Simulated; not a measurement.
**Hf, response to strain**

Take Hf in the hcp (Mg type) structure (space group P6_3/mmc, No. 194; relaxed with 0.1 eV smearing) as the base.

```xyz
2
Lattice="3.2040 0.0000 0.0000 -1.6020 2.7747 0.0000 0.0000 0.0000 5.0726" Properties=species:S:1:pos:R:3 pbc="T T T"
Hf     0.0000     1.8498     3.8044
Hf     1.6020     0.9249     1.2681
```

Cartesian axes are those of the cell as printed.

Strains are applied to the cell and any free atomic positions relax.

All numbers come from Kohn–Sham DFT with the PBE functional, run with PAW and 420 eV plane waves, no SOC.

Candidates:
(a) uniaxial strain ε_xx = −1.40 %
(b) strain tensor (xx, yy, zz, yz, xz, xy) = (+0.57, +0.37, −0.11, −0.47, −0.59, +0.36) %
(c) strain tensor (xx, yy, zz, yz, xz, xy) = (+1.02, +0.63, −0.88, −0.54, +0.83, −0.35) %

Notes on the quantities. energy relative to the base: free energy F.

**Question.** Order them by energy relative to the base, highest first.

**Answer.** (c) strain tensor (xx, yy, zz, yz, xz, xy) = (+1.02, +0.63, −0.88, −0.54, +0.83, −0.35) % (+3.7 meV/atom), (a) uniaxial strain ε_xx = −1.40 % (+2.5 meV/atom), (b) strain tensor (xx, yy, zz, yz, xz, xy) = (+0.57, +0.37, −0.11, −0.47, −0.59, +0.36) % (+1.7 meV/atom)

No phonon test of stability was made. The final runs are not spin-polarised.
